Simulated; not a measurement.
A structure of (Si)11/(ZnS)9 zinc blende (110) superlattice on Si off equilibrium:

```
CELL_PARAMETERS angstrom
      3.86904     0.00000     0.00000
      0.00000     5.46735     0.00000
      0.00000     0.00000    38.58220
ATOMIC_POSITIONS crystal
  Si 0.00000 0.00000 0.00000
  Si 0.50000 0.25000 0.00000
  Si 0.50000 0.50000 0.05014
  Si 0.00000 0.75000 0.05014
  Si 0.00000 0.00000 0.10028
  Si 0.50000 0.25000 0.10028
  Si 0.50000 0.50000 0.15042
  Si 0.00000 0.75000 0.15042
  Si 0.00000 0.00000 0.20056
  Si 0.50000 0.25000 0.20056
  Si 0.50000 0.50000 0.25070
  Si 0.00000 0.75000 0.25070
  Si 0.00000 0.00000 0.30084
  Si 0.50000 0.25000 0.30084
  Si 0.50000 0.50000 0.35098
  Si 0.00000 0.75000 0.35098
  Si 0.00000 0.00000 0.40112
  Si 0.50000 0.25000 0.40112
  Si 0.50000 0.50000 0.45126
  Si 0.00000 0.75000 0.45126
  Si 0.00000 0.00000 0.50140
  Si 0.50000 0.25000 0.50140
  Zn 0.50000 0.50000 0.55139
  S  0.00000 0.75000 0.55139
  Zn 0.00000 0.00000 0.60122
  S  0.50000 0.25000 0.60122
  Zn 0.50000 0.50000 0.65104
  S  0.00000 0.75000 0.65104
  Zn 0.00000 0.00000 0.70087
  S  0.50000 0.25000 0.70087
  Zn 0.50000 0.50000 0.75070
  S  0.00000 0.75000 0.75070
  Zn 0.00000 0.00000 0.80053
  S  0.50000 0.25000 0.80053
  Zn 0.50000 0.50000 0.85036
  S  0.00000 0.75000 0.85036
  Zn 0.00000 0.00000 0.90019
  S  0.50000 0.25000 0.90019
  Zn 0.50000 0.50000 0.95002
  S  0.00000 0.75000 0.95002
```

These are PBE (plane waves to 420 eV, PAW) values and carry that method's errors. No spin–orbit coupling. Its k-point mesh 6×5×1, Fermi–Dirac width 0.01 eV.

### Question
What forces act on the atoms (eV/Å, in the order given), and what is the pressure?

### Answer
```json
[
 {"atom": "Si1", "Fx": "0.000", "Fy": "-0.150", "Fz": "0.018"},
 {"atom": "Si2", "Fx": "0.000", "Fy": "-0.208", "Fz": "-0.277"},
 {"atom": "Si3", "Fx": "0.000", "Fy": "-0.255", "Fz": "0.199"},
 {"atom": "Si4", "Fx": "0.000", "Fy": "-0.308", "Fz": "-0.293"},
 {"atom": "Si5", "Fx": "0.000", "Fy": "0.131", "Fz": "-0.002"},
 {"atom": "Si6", "Fx": "0.000", "Fy": "0.075", "Fz": "-0.003"},
 {"atom": "Si7", "Fx": "0.000", "Fy": "-0.051", "Fz": "0.024"},
 {"atom": "Si8", "Fx": "0.000", "Fy": "-0.075", "Fz": "-0.022"},
 {"atom": "Si9", "Fx": "0.000", "Fy": "0.044", "Fz": "-0.008"},
 {"atom": "Si10", "Fx": "0.000", "Fy": "0.027", "Fz": "0.007"},
 {"atom": "Si11", "Fx": "0.000", "Fy": "-0.024", "Fz": "0.000"},
 {"atom": "Si12", "Fx": "0.000", "Fy": "-0.038", "Fz": "0.000"},
 {"atom": "Si13", "Fx": "0.000", "Fy": "0.044", "Fz": "0.008"},
 {"atom": "Si14", "Fx": "0.000", "Fy": "0.027", "Fz": "-0.007"},
 {"atom": "Si15", "Fx": "0.000", "Fy": "-0.051", "Fz": "-0.024"},
 {"atom": "Si16", "Fx": "0.000", "Fy": "-0.075", "Fz": "0.022"},
 {"atom": "Si17", "Fx": "0.000", "Fy": "0.131", "Fz": "0.002"},
 {"atom": "Si18", "Fx": "0.000", "Fy": "0.075", "Fz": "0.003"},
 {"atom": "Si19", "Fx": "0.000", "Fy": "-0.255", "Fz": "-0.199"},
 {"atom": "Si20", "Fx": "0.000", "Fy": "-0.308", "Fz": "0.293"},
 {"atom": "Si21", "Fx": "0.000", "Fy": "-0.150", "Fz": "-0.018"},
 {"atom": "Si22", "Fx": "0.000", "Fy": "-0.208", "Fz": "0.277"},
 {"atom": "Zn23", "Fx": "0.000", "Fy": "-0.330", "Fz": "-0.260"},
 {"atom": "S24", "Fx": "0.000", "Fy": "0.885", "Fz": "-0.373"},
 {"atom": "Zn25", "Fx": "0.000", "Fy": "0.202", "Fz": "0.070"},
 {"atom": "S26", "Fx": "0.000", "Fy": "0.102", "Fz": "0.258"},
 {"atom": "Zn27", "Fx": "0.000", "Fy": "-0.048", "Fz": "-0.008"},
 {"atom": "S28", "Fx": "0.000", "Fy": "-0.031", "Fz": "-0.073"},
 {"atom": "Zn29", "Fx": "0.000", "Fy": "0.060", "Fz": "0.015"},
 {"atom": "S30", "Fx": "0.000", "Fy": "-0.029", "Fz": "0.028"},
 {"atom": "Zn31", "Fx": "0.000", "Fy": "0.009", "Fz": "0.000"},
 {"atom": "S32", "Fx": "0.000", "Fy": "-0.032", "Fz": "0.000"},
 {"atom": "Zn33", "Fx": "0.000", "Fy": "0.060", "Fz": "-0.015"},
 {"atom": "S34", "Fx": "0.000", "Fy": "-0.029", "Fz": "-0.028"},
 {"atom": "Zn35", "Fx": "0.000", "Fy": "-0.048", "Fz": "0.008"},
 {"atom": "S36", "Fx": "0.000", "Fy": "-0.031", "Fz": "0.073"},
 {"atom": "Zn37", "Fx": "0.000", "Fy": "0.202", "Fz": "-0.070"},
 {"atom": "S38", "Fx": "0.000", "Fy": "0.102", "Fz": "-0.258"},
 {"atom": "Zn39", "Fx": "0.000", "Fy": "-0.330", "Fz": "0.260"},
 {"atom": "S40", "Fx": "0.000", "Fy": "0.885", "Fz": "0.373"}
]
```

Pressure: -0.15 GPa.
